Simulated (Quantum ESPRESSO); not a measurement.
**Convergence test for Al₅W (P6_322, 12 atoms in the cell)**

```yaml
crystal:
  lattice:
    - [4.86371, 0.00000, 0.00000]
    - [-2.43186, 4.21210, 0.00000]
    - [0.00000, 0.00000, 8.83217]
  atoms:
    - { symbol: Al, position: [0.00000, 0.00000, 0.75000] }
    - { symbol: Al, position: [0.00000, 0.00000, 0.25000] }
    - { symbol: Al, position: [0.33333, 0.66667, 0.75000] }
    - { symbol: Al, position: [0.66667, 0.33333, 0.25000] }
    - { symbol: Al, position: [0.33749, 0.33749, 0.00000] }
    - { symbol: Al, position: [0.00000, 0.33749, 0.50000] }
    - { symbol: Al, position: [0.66251, 0.00000, 0.00000] }
    - { symbol: Al, position: [0.66251, 0.66251, 0.50000] }
    - { symbol: Al, position: [0.00000, 0.66251, 0.00000] }
    - { symbol: Al, position: [0.33749, 0.00000, 0.50000] }
    - { symbol: W, position: [0.33333, 0.66667, 0.25000] }
    - { symbol: W, position: [0.66667, 0.33333, 0.75000] }
```

Method of the run: LDA (PW92), PseudoDojo standard norm-conserving (LDA) pseudopotentials (plane waves; Quantum ESPRESSO).

The starting cell comes from a database of computed structures (which also holds hypothetical and non-ambient phases and stackings), without a prior relaxation at this level. Spin polarisation is off. Without a gap the 4 4 2 mesh is still coarse (it stands for a supercell whose shortest vector is 18 Å).

Held fixed: ecutwfc = 70 Ry; occupations = smearing; smearing = cold; degauss = 0.0036749 Ry; potentials = {Al: Al.upf, W: W.upf}; conv_thr = 1e-10 Ry; mixing_beta = 0.7.

ΔF is the free energy per atom less that of the last row (automatic 8 8 4 1 1 1).

The series runs over K_POINTS = automatic 1 1 1 1 1 1; automatic 2 2 1 1 1 1; automatic 3 3 2 1 1 1; automatic 4 4 2 1 1 1; automatic 5 5 2 1 1 1; automatic 6 6 3 1 1 1; automatic 8 8 4 1 1 1.

Question: From which setting on does the largest force stay within 0.02 eV/Å of the last one?

Answer: From K_POINTS = automatic 6 6 3 1 1 1 on; the one before it is off by 0.050 eV/Å. Only the last setting checks this, so the series should go further.

| K_POINTS | ΔF (meV/atom) | pressure (GPa) | largest force (eV/Å) | k-points | plane waves |
|---|---|---|---|---|---|
| automatic 1 1 1 1 1 1 | -200.9 | -3.79 | 0.297 | 1 | 12116 |
| automatic 2 2 1 1 1 1 | 50.8 | -2.59 | 0.198 | 2 | 12068 |
| automatic 3 3 2 1 1 1 | -4.5 | -3.00 | 0.029 | 4 | 12086 |
| automatic 4 4 2 1 1 1 | 6.4 | -2.89 | 0.017 | 6 | 12080 |
| automatic 5 5 2 1 1 1 | 0.87 | -3.05 | 0.017 | 9 | 12091 |
| automatic 6 6 3 1 1 1 | -1.40 | -3.01 | 0.072 | 24 | 12108 |
| automatic 8 8 4 1 1 1 | 0.00 | -3.04 | 0.068 | 40 | 12103 |
